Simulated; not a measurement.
The starting structures come from a database of crystals and need not be the phases stable at ambient conditions.

 Where the default PAW files enter, the runs use the earlier of the program's two default sets.

Consider the following.

```
Ba2HfS4
1.0
    4.94718     0.00000     0.00000
    2.47359     8.30350     0.00000
    0.00000     1.47375     4.72257
Ba Hf S
2 1 4
Direct
  0.35780   0.28440   0.35780
  0.64220   0.71560   0.64220
  0.00000   0.00000   0.00000
  0.50000   0.00000   0.00000
  0.00000   0.00000   0.50000
  0.83864   0.32272   0.83864
  0.16136   0.67728   0.16136
```

Space group of this cell: I4/mmm. The cell is taken as given.

Transport runs along the normal of the first two printed cell vectors, the (101) plane of the conventional cell.

No gap correction and no spin-orbit coupling; mid-gap values are interpolated between computed energies.

Predict the band gap and the smallest decay constant κ at mid-gap from r2SCAN.

Gap 1.20 eV on a 6×6×6 mesh; κ = 0.155 1/Å, at the zone centre.
